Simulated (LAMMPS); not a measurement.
Molecular dynamics of a melt made from Mo (bcc), 1024 atoms, at 3760 K and 5 GPa, brought to that temperature within a few picoseconds.

Method: classical MD, pair style meam, file library.meam (library.meam-Mo) (LAMMPS).

| t (ps) | MSD (Å²) |
|---|---|
| 0.1000 | 0.412 |
| 0.2000 | 0.787 |
| 0.3000 | 1.14 |
| 0.4000 | 1.47 |
| 0.5000 | 1.81 |
| 0.6000 | 2.13 |
| 0.7000 | 2.46 |
| 0.8000 | 2.80 |
| 0.9000 | 3.13 |
| 1.100 | 3.81 |
| 1.300 | 4.46 |
| 1.500 | 5.10 |
| 1.700 | 5.78 |
| 2.000 | 6.79 |
| 2.300 | 7.78 |
| 2.700 | 9.11 |
| 3.200 | 10.8 |
| 3.700 | 12.5 |
| 4.300 | 14.5 |
| 5.000 | 16.9 |
| 5.800 | 19.7 |
| 6.800 | 23.0 |
| 7.900 | 26.7 |
| 9.200 | 31.1 |
| 10.70 | 36.2 |
| 12.50 | 42.4 |
| 14.50 | 49.5 |
| 16.90 | 57.8 |
| 19.60 | 67.4 |
| 22.80 | 78.8 |
| 26.60 | 92.0 |
| 30.90 | 107 |
| 36.00 | 125 |

What do the data give for the state found, the self-diffusion coefficient of Mo (not corrected for cell size)?

In three dimensions D is one sixth of the slope of the MSD at long times (fitted over 20 to 60 % of the run); 1 Å²/ps is 1e-4 cm²/s. state found: liquid; self-diffusion coefficient of Mo (not corrected for cell size): (5.9 ± 0.1) × 10^-5 cm²/s.

Caution: enthalpy drifts during the constant-pressure average: a transition or slow ageing; fluctuation values are void. Caution: the potential MEAM library.meam-Mo is a first-neighbour MEAM set with a 4 Å cutoff, used here without a parameter file and away from the static properties it was fitted to. Caution: a run this short can hold a crystal over, or a liquid under, the potential's own melting point, which these runs don't give.
